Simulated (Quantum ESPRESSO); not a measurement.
# Worked example: self-consistent single point of Mg₆ZrAl (Amm2, 8 atoms in the cell) in Quantum ESPRESSO

Computed with PBEsol, SSSP 1.1.2 efficiency (PBE) pseudopotentials (plane waves; Quantum ESPRESSO).

The input file:

```fortran
&control
    calculation = 'scf'
    prefix = 'scf'
    outdir = './tmp'
    pseudo_dir = './'
    tprnfor = .true.
    tstress = .true.
/
&system
    ibrav = 0
    nat = 8
    ntyp = 3
    ecutwfc = 40
    ecutrho = 320
    occupations = 'smearing'
    smearing = 'cold'
    degauss = 0.0036749
    input_dft = 'pbesol'
/
&electrons
    conv_thr = 1.0e-11
/
ATOMIC_SPECIES
Mg    24.3050  Mg.pbe-n-kjpaw_psl.0.3.0.UPF
Zr    91.2240  Zr_pbe_v1.uspp.F.UPF
Al    26.9815  Al.pbe-n-kjpaw_psl.1.0.0.UPF
CELL_PARAMETERS bohr
   9.32252920     0.00000000     0.00000000
   0.00000000     6.05282112    10.41543341
   0.00000000    -6.05282112    10.41543341
ATOMIC_POSITIONS crystal
Mg    0.00000000    0.33493000    0.83287000
Mg    0.00000000    0.83287000    0.33493000
Mg    0.00000000    0.33298000    0.33298000
Mg    0.50000000    0.16459000    0.67105000
Mg    0.50000000    0.67105000    0.16459000
Mg    0.50000000    0.16599000    0.16599000
Zr    0.50000000    0.67466000    0.67466000
Al    0.00000000    0.82293000    0.82293000
K_POINTS automatic
4 4 4  1 1 1
```

The program printed (abridged):

```
     file Mg.pbe-n-kjpaw_psl.0.3.0.UPF: wavefunction(s)  3S renormalized
     file Al.pbe-n-kjpaw_psl.1.0.0.UPF: wavefunction(s)  3S 3P renormalized

     Message from routine setup:
     using ibrav=0 with symmetry is DISCOURAGED, use correct ibrav instead
     G-vector sticks info
     --------------------
     sticks:   dense  smooth     PW     G-vecs:    dense   smooth      PW
     Sum        2865    1425    407               113661    40161    6155

     bravais-lattice index     =            0
     lattice parameter (alat)  =       9.3225  a.u.
     unit-cell volume          =    1175.4359 (a.u.)^3
     number of atoms/cell      =            8
     number of atomic types    =            3
     number of electrons       =        27.00
     number of Kohn-Sham states=           18
     kinetic-energy cutoff     =      40.0000  Ry
     charge density cutoff     =     320.0000  Ry
     scf convergence threshold =      1.0E-11
     mixing beta               =       0.7000
     number of iterations used =            8  plain     mixing
     Exchange-correlation= PBESOL
                           (   1   4  10   8   0   0   0)

     crystal axes: (cart. coord. in units of alat)
               a(1) = (   1.000000   0.000000   0.000000 )
               a(2) = (   0.000000   0.649268   1.117233 )
               a(3) = (   0.000000  -0.649268   1.117233 )

     reciprocal axes: (cart. coord. in units 2 pi/alat)
               b(1) = (  1.000000  0.000000 -0.000000 )
               b(2) = ( -0.000000  0.770098  0.447534 )
               b(3) = (  0.000000 -0.770098  0.447534 )

     ./Mg.pbe-n-kjpaw_psl.0.3.0.UPF
     Pseudo is Projector augmented-wave + core cor, Zval =  2.0
     Shape of augmentation charge: PSQ
     Using radial grid of 1129 points,  4 beta functions with:
     Q(r) pseudized with 0 coefficients

     ./Zr_pbe_v1.uspp.F.UPF
     Pseudo is Ultrasoft + core correction, Zval = 12.0
     Using radial grid of  887 points,  6 beta functions with:
     Q(r) pseudized with  6 coefficients,  rinner =    1.200   1.200   1.200
                                                       1.200   1.200

     ./Al.pbe-n-kjpaw_psl.1.0.0.UPF
     Pseudo is Projector augmented-wave + core cor, Zval =  3.0
     Shape of augmentation charge: PSQ
     Using radial grid of 1135 points,  6 beta functions with:
     Q(r) pseudized with 0 coefficients

     atomic species   valence    mass     pseudopotential
     Mg                2.00    24.30500     Mg( 1.00)
     Zr               12.00    91.22400     Zr( 1.00)
     Al                3.00    26.98150     Al( 1.00)

      4 Sym. Ops. (no inversion) found

   Cartesian axes

     site n.     atom                  positions (alat units)
         1        Mg     tau(   1) = (   0.0000000  -0.3232966   1.3047042  )
         2        Mg     tau(   2) = (   0.0000000   0.3232966   1.3047042  )
         3        Mg     tau(   3) = (   0.0000000   0.0000000   0.7440322  )
         4        Mg     tau(   4) = (   0.5000000  -0.3288283   0.9336042  )
         5        Mg     tau(   5) = (   0.5000000   0.3288283   0.9336042  )
         6        Mg     tau(   6) = (   0.5000000   0.0000000   0.3708989  )
         7        Zr     tau(   7) = (   0.5000000   0.0000000   1.5075043  )
         8        Al     tau(   8) = (   0.0000000   0.0000000   1.8388084  )

     number of k points=    12  Marzari-Vanderbilt smearing, width (Ry)=  0.0037
                       cart. coord. in units 2pi/alat
        k(    1) = (   0.1250000   0.0000000   0.1118836), wk =   0.1250000
        k(    2) = (   0.1250000  -0.1925245   0.2237672), wk =   0.2500000
        k(    3) = (   0.1250000   0.3850489  -0.1118836), wk =   0.2500000
   [... 9 lines left out ...]

     Dense  grid:   113661 G-vectors     FFT dimensions: (  54,  72,  72)

     Smooth grid:    40161 G-vectors     FFT dimensions: (  40,  50,  50)

     Initial potential from superposition of free atoms

     starting charge      26.9900, renormalised to      27.0000

     negative rho (up, down):  5.989E-02 0.000E+00

     Self-consistent Calculation

     iteration #  1     ecut=    40.00 Ry     beta= 0.70
     Davidson diagonalization with overlap
     ethr =  1.00E-02,  avg # of iterations =  2.0

     negative rho (up, down):  5.810E-02 0.000E+00

     total energy              =    -333.67709320 Ry
     estimated scf accuracy    <       0.57664041 Ry

     iteration #  2     ecut=    40.00 Ry     beta= 0.70
     Davidson diagonalization with overlap
     ethr =  2.14E-03,  avg # of iterations =  5.1

     negative rho (up, down):  5.844E-02 0.000E+00

     total energy              =    -333.75352274 Ry
     estimated scf accuracy    <       3.22372415 Ry

     iteration #  3     ecut=    40.00 Ry     beta= 0.70
     Davidson diagonalization with overlap
     ethr =  2.14E-03,  avg # of iterations =  3.7

     negative rho (up, down):  5.923E-02 0.000E+00

     total energy              =    -334.02800576 Ry
     estimated scf accuracy    <       0.16014572 Ry

   [... 9 blocks of this kind left out ...]

     iteration # 13     ecut=    40.00 Ry     beta= 0.70
     Davidson diagonalization with overlap
     ethr =  1.10E-11,  avg # of iterations =  8.7

     negative rho (up, down):  5.973E-02 0.000E+00

     total energy              =    -334.05839896 Ry
     estimated scf accuracy    <          4.0E-10 Ry

     iteration # 14     ecut=    40.00 Ry     beta= 0.70
     Davidson diagonalization with overlap
     ethr =  1.47E-12,  avg # of iterations =  5.2

     negative rho (up, down):  5.973E-02 0.000E+00

     End of self-consistent calculation

          k = 0.1250 0.0000 0.1119 (  5019 PWs)   bands (ev):

   -43.4758 -21.6165 -21.5465 -21.5182  -1.8374   1.4968   2.1373   2.3948
     2.8303   3.4518   3.6628   4.1233   4.7817   5.3046   5.7337   6.1182
     6.3340   7.3274

          k = 0.1250-0.1925 0.2238 (  5029 PWs)   bands (ev):

   -43.4758 -21.6164 -21.5468 -21.5184  -1.4093   0.4244   1.2154   2.5705
     3.2141   3.7005   4.2931   4.6942   4.9441   5.5505   5.9860   6.2116
     6.4005   7.1757

   [... 10 blocks of this kind left out ...]

     the Fermi energy is     5.2205 ev

!    total energy              =    -334.05839896 Ry
     estimated scf accuracy    <          5.1E-12 Ry
     smearing contrib. (-TS)   =      -0.00002231 Ry
     internal energy E=F+TS    =    -334.05837665 Ry

     The total energy is F=E-TS. E is the sum of the following terms:
     one-electron contribution =     -52.57304006 Ry
     hartree contribution      =      33.44647395 Ry
     xc contribution           =     -29.65089612 Ry
     ewald contribution        =     -68.83791877 Ry
     one-center paw contrib.   =    -216.44299566 Ry

     convergence has been achieved in  14 iterations

     negative rho (up, down):  5.973E-02 0.000E+00

     Forces acting on atoms (cartesian axes, Ry/au):

     atom    1 type  1   force =     0.00000000    0.00350426   -0.00007721
     atom    2 type  1   force =     0.00000000   -0.00350426   -0.00007721
     atom    3 type  1   force =     0.00000000    0.00000000    0.00066692
     atom    4 type  1   force =     0.00000000    0.00069943    0.00359522
     atom    5 type  1   force =     0.00000000   -0.00069943    0.00359522
     atom    6 type  1   force =     0.00000000    0.00000000    0.00004988
     atom    7 type  2   force =     0.00000000   -0.00000000   -0.00318945
     atom    8 type  3   force =     0.00000000    0.00000000   -0.00456338

     Total force =     0.009102     Total SCF correction =     0.000004

     negative rho (up, down):  5.973E-02 0.000E+00
          total   stress  (Ry/bohr**3)                   (kbar)     P=      -12.52
  -0.00008637   0.00000000   0.00000000          -12.71        0.00        0.00
   0.00000000  -0.00008671  -0.00000000            0.00      -12.75       -0.00
   0.00000000   0.00000000  -0.00008228            0.00        0.00      -12.10

   JOB DONE.
```

The run converged in 14 iterations.

The starting cell comes from a database of computed structures (which also holds hypothetical and non-ambient phases and stackings), without a prior relaxation at this level.

Cost on one core of a shared machine: roughly 2 min.
